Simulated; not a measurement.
Consider a (001) superlattice of 6 double layers of BeTe and 6 of ZnSe (both in the zinc blende type), in-plane lattice that of BeTe; the cell holds Be6Te6Zn6Se6; its two interfaces are unlike, and offsets are their mean. Offsets are the edge of ZnSe less that of BeTe.

Values marked by level come from PBE (plane waves to 420 eV, PAW); r2SCAN (plane waves to 500 eV, PAW); HSE06 (plane waves to 420 eV, PAW); HSE06 with spin-orbit coupling (plane waves to 420 eV, PAW). Geometries and values that name no level are of the first. Values not marked SOC have no spin–orbit coupling. Its k-point mesh 6×6×1, Fermi–Dirac width 0.01 eV. HSE06 ran on meshes of its own (4×4×1, 5×5×4); its edges and gaps are taken over the mesh and over extra points off it, mostly where PBE has its edges.

Task: Predict its period, gap and band alignment.

Result: The period is 34.42 Å and the in-plane lattice vector comes out as 4.005 Å. The strain of bulk ZnSe held on this lattice, in plane and along the normal is -1.20 %, then +1.34 % and the PBE gap of the superlattice over the mesh and listed points off it is 1.10 eV. The HSE06 gap of the superlattice over the mesh and listed points off it is 1.97 eV. The r2SCAN gap of the superlattice over the mesh and listed points off it comes out as 1.55 eV. The HSE06+SOC gap of the superlattice over the mesh and listed points off it is 1.77 eV and the valence offset, ZnSe less BeTe (PBE) is -0.49 eV. The conduction offset, ZnSe less BeTe (PBE) is -1.36 eV, the alignment (PBE) comes out as type II (staggered) and the valence offset, ZnSe less BeTe (HSE06 edges on the PBE line-up) is -0.67 eV. The conduction offset, ZnSe less BeTe (HSE06 edges on the PBE line-up) comes out as -1.11 eV and the alignment (HSE06 edges on the PBE line-up) is type II (staggered). The valence offset with the HSE06 line-up is -0.71 eV and the conduction offset with the HSE06 line-up comes out as -1.14 eV. The valence offset (r2SCAN) is -0.57 eV and the conduction offset (r2SCAN) is -1.23 eV. The alignment (r2SCAN) comes out as type II (staggered).
